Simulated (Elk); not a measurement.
Elk run on CaO (Fm-3m, 2 atoms in the cell): self-consistent single point.

Method of the run: Elk 10.2.4 with PBEsol, all-electron FP-LAPW, Elk's shipped species files, default APW+lo basis.

```xyz
2
Lattice="0.0000 2.4050 2.4050 2.4050 0.0000 2.4050 2.4050 2.4050 0.0000" Properties=species:S:1:pos:R:3 pbc="T T T"
Ca     0.0000     0.0000     0.0000
O      2.4050     2.4050     2.4050
```

Reference input (self-consistent single point, DFT, PBE, all-electron FP-LAPW, Elk's shipped species files, default APW+lo basis): xctype = 20; swidth = 0.00183747 Ha; ngridk = 12 12 12; maxscl = 100. This run's input differs from it in these lines:

```diff
@@ -4,3 +4,3 @@
 xctype
-  20
+  22
```

Output, abridged:

```
│ Self-consistent loop started │
│ Loop number : 1 │
 total energy                :     -759.149025704
│ Loop number : 2 │
 total energy                :     -759.082375205
RMS change in Kohn-Sham potential (target) :    1.515012706     (  0.1000000000E-05)
Absolute change in total energy (target)   :   0.6665049921E-01 (  0.1000000000E-03)
│ Loop number : 3 │
 total energy                :     -759.005000963
RMS change in Kohn-Sham potential (target) :    1.474887623     (  0.1000000000E-05)
Absolute change in total energy (target)   :   0.9403686648E-01 (  0.1000000000E-03)
│ Loop number : 4 │
   [... lines left out ...]
Absolute change in total energy (target)   :   0.5814033038E-03 (  0.1000000000E-03)
│ Loop number : 14 │
 total energy                :     -754.740975565
RMS change in Kohn-Sham potential (target) :   0.2002092477E-05 (  0.1000000000E-05)
Absolute change in total energy (target)   :   0.1586963494E-03 (  0.1000000000E-03)
│ Loop number : 15 │
 total energy                :     -754.740968384
RMS change in Kohn-Sham potential (target) :   0.9183852327E-06 (  0.1000000000E-05)
Absolute change in total energy (target)   :   0.4685474539E-04 (  0.1000000000E-03)
Convergence targets achieved

│ Loop number : 16 │

Energies :
 Fermi                       :     0.169499681312
 total energy                :     -754.740961325

Density of states at Fermi energy :   0.5445127561E-07
 (states/Hartree/unit cell)

Estimated indirect band gap :   0.1425397866
 from k-point      1 to k-point     43
Estimated direct band gap   :   0.1564291226
 at k-point     43

Charges :
 core                        :    12.00000000
 valence                     :    16.00000000
 interstitial                :    2.024808715
 muffin-tins (core leakage)
  species :    1 (Ca)
   atom    1                 :    18.31733122     (  0.1986452958E-07)
  species :    2 (O)
   atom    1                 :    7.657860069     (  0.8757973902E-08)
 total in muffin-tins        :    25.97519129
 total calculated charge     :    28.01661776
 total charge                :    28.00000000
 error                       :   0.1661776096E-01

│ Self-consistent loop stopped │
```

The run converged in 16 iterations. The count includes the last loop, which Elk runs after its targets are met. Against the reference run the gap on the mesh goes from 4.056 to 3.879 eV.

The starting cell has typed, rounded lattice constants, without a prior relaxation at this level. The default basis is not converged for the gap: both gaps are wider than converged PBE and PBEsol calculations give for CaO, by at least as much as the two functionals differ here. Only the direction of the change should be read from this pair.
